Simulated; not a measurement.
A 191-atom cell of O vacancy in wurtzite ZnO, charge +2, off equilibrium (a step of a relaxation). All values below come from PBE, PAW (plane waves to 420 eV). Γ-point k-points, no spin polarisation. The relaxation began from host sites, with small random moves.

```
191
Lattice="13.118 0.000 0.000 0.000 11.360 0.000 0.000 0.000 15.881" Properties=species:S:1:pos:R:3 pbc="T T T"
Zn    -0.048     1.923     5.304
Zn    -0.042     3.824     2.660
Zn     1.674     0.952     2.688
Zn     1.646     4.730     5.291
O     -0.048     3.812     4.620
O      1.682     0.983     4.667
O      1.619     4.693     2.038
Zn     0.003     1.899    10.573
Zn     0.009     3.787     7.935
Zn     1.633     0.948     7.939
Zn     1.637     4.742    10.580
O      0.006     1.900     7.293
O     -0.003     3.780     9.945
O      1.641     0.954     9.945
O      1.631     4.732     7.294
Zn     0.002     1.894    15.933
Zn    -0.001     3.779    13.230
Zn     1.639     0.939    13.231
Zn     1.598     4.743    15.915
O      0.002     1.897    12.594
O     -0.037     3.826    15.207
O      1.647     1.006    15.239
O      1.644     4.739    12.581
Zn     0.007     7.575     5.292
Zn    -0.022     9.520     2.621
Zn     1.640     6.629     2.647
Zn     1.638    10.405     5.285
O      0.002     7.567     2.004
O      0.002     9.476     4.647
O      1.637     6.618     4.645
O      1.659    10.357     2.006
Zn    -0.001     7.582    10.582
Zn     0.003     9.469     7.924
Zn     1.641     6.620     7.938
Zn     1.643    10.405    10.580
O     -0.006     7.571     7.287
O     -0.006     9.461     9.936
O      1.633     6.626     9.946
O      1.640    10.422     7.288
Zn    -0.006     7.574    15.880
Zn    -0.006     9.462    13.223
Zn     1.638     6.618    13.225
Zn     1.690    10.387    15.855
O     -0.006     7.575    12.580
O      0.000     9.459    15.238
O      1.641     6.621    15.239
O      1.637    10.412    12.578
Zn     3.286     1.890     5.291
Zn     3.225     3.811     2.629
Zn     4.927     0.943     2.637
Zn     4.921     4.741     5.281
O      3.233     1.888     2.037
O      3.280     3.792     4.653
O      4.916     0.938     4.644
O      4.913     4.732     2.005
Zn     3.271     1.897    10.579
Zn     3.286     3.790     7.927
Zn     4.925     0.944     7.938
Zn     4.914     4.728    10.584
O      3.283     1.894     7.301
O      3.273     3.790     9.944
O      4.913     0.949     9.933
O      4.924     4.730     7.286
Zn     3.260     1.843    15.847
Zn     3.273     3.793    13.227
Zn     4.917     0.953    13.232
Zn     4.913     4.737    15.879
O      3.272     1.897    12.590
O      3.278     3.791    15.241
O      4.919     0.951    15.225
O      4.927     4.737    12.588
Zn     3.278     7.566     5.291
Zn     3.274     9.472     2.644
Zn     4.913     6.631     2.634
Zn     4.928    10.416     5.286
O      3.281     7.577     1.990
O      3.286     9.472     4.649
O      4.911     6.630     4.645
O      4.912    10.413     2.004
Zn     3.272     7.569    10.579
Zn     3.271     9.468     7.933
Zn     4.928     6.628     7.934
Zn     4.919    10.406    10.585
O      3.277     7.582     7.290
O      3.273     9.466     9.933
O      4.927     6.628     9.943
O      4.921    10.413     7.284
Zn     3.286     7.573    15.879
Zn     3.273     9.461    13.229
Zn     4.922     6.622    13.234
Zn     4.922    10.406    15.878
O      3.287     7.573    12.591
O      3.279     9.460    15.228
O      4.927     6.627    15.238
O      4.926    10.419    12.586
Zn     6.568     1.895     5.286
Zn     6.556     3.779     2.640
Zn     8.199     0.940     2.632
Zn     8.192     4.728     5.287
O      6.561     1.891     1.990
O      6.552     3.792     4.646
O      8.193     0.953     4.641
O      8.201     4.742     2.002
Zn     6.551     1.898    10.577
Zn     6.567     3.791     7.932
Zn     8.206     0.946     7.927
Zn     8.192     4.739    10.578
O      6.560     1.895     7.284
O      6.558     3.792     9.947
O      8.194     0.946     9.947
O      8.207     4.733     7.295
Zn     6.567     1.897    15.876
Zn     6.566     3.789    13.222
Zn     8.192     0.951    13.222
Zn     8.205     4.727    15.870
O      6.555     1.887    12.581
O      6.561     3.781    15.239
O      8.195     0.947    15.225
O      8.195     4.730    12.579
Zn     6.557     7.582     5.284
Zn     6.565     9.460     2.638
Zn     8.195     6.619     2.639
Zn     8.203    10.421     5.282
O      6.562     7.571     2.007
O      6.553     9.465     4.640
O      8.199     6.621     4.639
O      8.201    10.418     1.991
Zn     6.559     7.574    10.588
Zn     6.558     9.470     7.924
Zn     8.193     6.626     7.926
Zn     8.190    10.415    10.582
O      6.555     7.580     7.298
O      6.563     9.460     9.936
O      8.191     6.629     9.937
O      8.207    10.411     7.295
Zn     6.551     7.575    15.878
Zn     6.550     9.467    13.227
Zn     8.203     6.630    13.234
Zn     8.201    10.410    15.881
O      6.552     7.576    12.591
O      6.554     9.474    15.236
O      8.191     6.631    15.232
O      8.207    10.411    12.589
Zn     9.845     1.888     5.290
Zn     9.781     3.794     2.655
Zn    11.492     0.904     2.679
Zn    11.477     4.725     5.289
O      9.871     1.923     2.039
O      9.840     3.795     4.647
O     11.538     0.949     4.649
O     11.480     4.681     1.970
Zn     9.830     1.896    10.581
Zn     9.844     3.781     7.929
Zn    11.478     0.939     7.937
Zn    11.471     4.734    10.585
O      9.840     1.902     7.290
O      9.832     3.789     9.945
O     11.472     0.940     9.940
O     11.480     4.742     7.296
Zn     9.873     1.876    15.919
Zn     9.834     3.780    13.229
Zn    11.481     0.954    13.232
Zn    11.482     4.697    15.826
O      9.836     1.896    12.595
O      9.844     3.794    15.234
O     11.483     0.924    15.178
O     11.477     4.738    12.594
Zn     9.847     7.576     5.285
Zn     9.835     9.474     2.642
Zn    11.481     6.621     2.645
Zn    11.473    10.421     5.288
O      9.840     7.581     2.004
O      9.835     9.471     4.638
O     11.474     6.624     4.638
O     11.460    10.413     2.056
Zn     9.829     7.574    10.580
Zn     9.836     9.462     7.940
Zn    11.473     6.621     7.928
Zn    11.482    10.420    10.585
O      9.832     7.580     7.294
O      9.841     9.464     9.948
O     11.473     6.632     9.944
O     11.481    10.422     7.290
Zn     9.832     7.575    15.880
Zn     9.837     9.458    13.228
Zn    11.471     6.630    13.230
Zn    11.479    10.448    15.923
O      9.845     7.571    12.580
O      9.831     9.469    15.237
O     11.469     6.627    15.232
O     11.473    10.407    12.584
```

Q: Which atoms (counted from 1) feel the largest forces, and how much energy is released by the end of this relaxation?

A: 
```csv
atom,Fx,Fy,Fz,size (eV/Å)
O166,0.39,0.44,1.15,1.29
O21,0.59,-0.96,0.58,1.27
O31,-0.47,1.09,-0.20,1.20
O22,-0.83,-0.56,0.33,1.06
Zn64,0.66,0.72,0.29,1.02
O6,-0.90,-0.21,-0.40,1.01
```
Relaxation lowers the energy by 2.00 eV.
